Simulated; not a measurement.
Step 1 of the relaxation of Li interstitial in zinc-blende BN, charge +1: positions (Å) and forces (eV/Å). Level of theory: PBE, PAW (plane waves to 420 eV). 2×2×2 shifted k-points, no spin polarisation. The relaxation began from host sites, with small random moves. Other starts of this defect can end lower.

```
65
Lattice="7.2497 0.0000 0.0000 0.0000 0.0000 -7.2497 0.0000 7.2497 0.0000" Properties=species:S:1:pos:R:3:forces:R:3 pbc="T T T"
B      0.0060     0.0250     0.0542   -1.6279   -0.6921   -2.0436
B     -0.0082     1.8714    -1.8051   -4.3886   -1.8343   -1.1032
B      1.8212     1.8516     0.0446   -1.0395   -1.4208    1.5828
B      1.7732    -0.0040    -1.7672    0.8884   -2.3708   -1.6007
N      0.8707     2.6831    -0.9389   -0.1584    4.5034    2.6850
N      0.8777     0.8940    -2.7700    0.3636    0.7605    2.0208
N      2.7085     0.9612    -0.8845    1.3413   -3.0109    0.7527
N      2.7530     2.7171    -2.7678   -1.5249    0.2141    1.0308
B     -0.0125     3.6759    -0.0288   -0.1944   -0.6322    1.6217
B     -0.0009     5.4406    -1.8207   -0.5879   -0.4594    0.4082
B      1.8207     5.4338     0.0003   -0.2445    0.2290    0.3341
B      1.7796     3.6750    -1.8143    1.3242    0.7619   -0.2117
N      0.8553     6.3666    -0.9280    1.7628   -0.7322    0.9480
N      0.9190     4.4772    -2.7418   -0.1405    1.7047    1.0487
N      2.7608     4.4975    -0.9327   -2.5071    0.7822    1.1977
N      2.7625     6.3605    -2.7558   -1.6829   -0.2822    2.3512
B     -0.0243     0.0409    -3.5882   -0.1525   -2.6105   -1.6438
B      0.0018     1.8076    -5.4446   -0.7582   -0.0694    0.0510
B      1.7784     1.8432    -3.5862    1.0033   -1.3790   -4.7089
B      1.8061     0.0054    -5.4408    0.2114   -0.3276    0.0968
N      0.8669     2.6733    -4.5289    1.5677    0.7508    0.3379
N      0.8665     0.9212    -6.3858    1.6302    0.1813    1.9073
N      2.7422     0.8519    -4.5410   -0.8254    2.4929    0.6098
N      2.7015     2.6675    -6.3171   -0.0895    1.8758   -0.7279
B      0.0330     3.5796    -3.6032   -1.8160    1.1207   -1.5618
B     -0.0042     5.4317    -5.4316   -0.2607    0.1989    0.5278
B      1.8157     5.4325    -3.6179    0.6686   -0.1404   -1.3499
B      1.8152     3.6210    -5.4449   -0.4340   -0.2643    0.6985
N      0.9456     6.3093    -4.5608   -1.3697    1.3187    1.1816
N      0.8965     4.5324    -6.2843    0.7757   -0.2723   -3.0311
N      2.7121     4.4975    -4.5803    0.4196    0.6913    1.7462
N      2.7203     6.4005    -6.3619   -0.7800   -2.1751   -0.0209
B      3.5833    -0.0431    -0.0039    2.1653    1.6712   -0.1603
B      3.6137     1.8686    -1.8304    3.3688   -1.3886    0.2754
B      5.4457     1.8109     0.0026   -0.3907    0.3906   -0.7853
B      5.4312    -0.0066    -1.8111    0.6334    0.0490    0.5524
N      4.5000     2.7381    -0.9537    0.7205   -0.4777    1.5867
N      4.5722     0.9305    -2.6823   -1.7671   -0.3132   -0.9243
N      6.3168     0.9420    -0.9463    1.1490   -0.5336    1.1553
N      6.3063     2.7469    -2.7563    1.7962   -0.4978    1.7363
B      3.6094     3.5669     0.0022    0.9565    1.4443    0.0899
B      3.6177     5.4319    -1.8112    1.0405    0.0994   -0.5077
B      5.4326     5.4414     0.0065    0.0003   -0.0354    0.8116
B      5.4325     3.6172    -1.8131   -0.6911    0.9893   -0.2291
N      4.5828     6.3290    -0.8796   -2.5595    0.5111   -1.1316
N      4.4783     4.5077    -2.7351    2.0121    1.3404    1.0726
N      6.3150     4.5604    -0.8623    1.2080   -1.0846   -2.0368
N      6.3583     6.2911    -2.6934   -0.5762    1.7178   -0.9275
B      3.6447     0.0492    -3.5969    0.3560   -1.3018   -0.9894
B      3.6169     1.8165    -5.4362    0.6945   -0.7096    0.5123
B      5.4461     1.8138    -3.6251   -0.3663    0.2115   -0.0060
B      5.4356     0.0084    -5.4344   -0.5673   -0.5112   -0.2339
N      4.5599     2.7635    -4.5037   -0.6716   -2.1675   -1.0202
N      4.5049     0.9283    -6.3927    0.8002   -0.3183    1.4692
N      6.3138     0.8710    -4.4926    0.6594    1.2597   -1.2567
N      6.3926     2.7439    -6.3669   -1.7386   -0.8026    0.5008
B      3.6705     3.6091    -3.5893   -0.9214    0.8950   -2.4595
B      3.6212     5.4451    -5.4348    0.2347   -0.3289   -0.1464
B      5.4420     5.4436    -3.6291   -0.3038   -0.7421   -0.3015
B      5.4408     3.6266    -5.4292    0.4549    0.4842   -0.2223
N      4.5350     6.3417    -4.5389   -0.0011    0.4054    0.4607
N      4.5336     4.5238    -6.3388   -0.6153   -0.1887   -0.2848
N      6.3395     4.5231    -4.5323    0.6230    0.2664    0.3852
N      6.3357     6.3477    -6.3417    0.4891    0.3614    0.3814
Li     1.7915     1.7974    -1.7582    0.4334    0.3922   -2.5017
```

The cell's energy here lies 3.75 eV above the relaxed end, reached after 5 steps.
